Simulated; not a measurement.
For antifluorite K₂S, PBEsol (plane waves, PAW) gives:

| Item | Value |
|---|---|
| band gap at the measured cell | 2.29 eV |
| elastic constant C11 | 36.1 GPa |
| elastic constant C44 | 8.95 GPa |
| polycrystal shear modulus | 10.1 GPa |

Task: What does Hartree–Fock (PAW) give for the same quantities?

Result: 
- band gap at the measured cell: 9.02 eV (goes up by 6.73 eV)
- elastic constant C11: 33.5 GPa (decreases by 7.2 %)
- elastic constant C44: 8.81 GPa (shrinks by 1.6 %)
- Voigt–Reuss–Hill shear modulus: 9.91 GPa (is nearly the same)

Changes are worked out from the printed values.

Unless a cell is named, each level is at its own relaxed cell.

Density-functional gaps are differences of (generalised) Kohn–Sham levels.

The program's density-functional and Hartree–Fock values are scalar-relativistic unless marked +SOC, with PAW data made under PBE.
